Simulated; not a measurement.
The parent structure is ZnSiP2 in the chalcopyrite structure (space group I-42d, No. 122; a = 5.353 Å, c = 10.446 Å).

One thing is altered: Sn takes the place of Si on all its sites, then cell and atoms are relaxed.

Levels (PAW, earlier PAW set): PBEsol (420 eV, no SOC); r2SCAN (500 eV, no spin-orbit coupling).

The geometry is relaxed with PBEsol.

* **PBEsol pressure**: 0.00 GPa
* **PBEsol band gap**: 0.79 eV
* **PBEsol gap character**: direct at Γ

What does r2SCAN give at this geometry for the pressure, band gap and gap character?

The pressure goes from zero to 0.98 GPa; the band gap rises by 0.493 eV to 1.29 eV; the gap character remains direct at Γ.

Single points use the geometry relaxed with PBEsol. Their cutoffs differ, which shifts pressures a little. Whether these cells are dynamically stable was not tested.
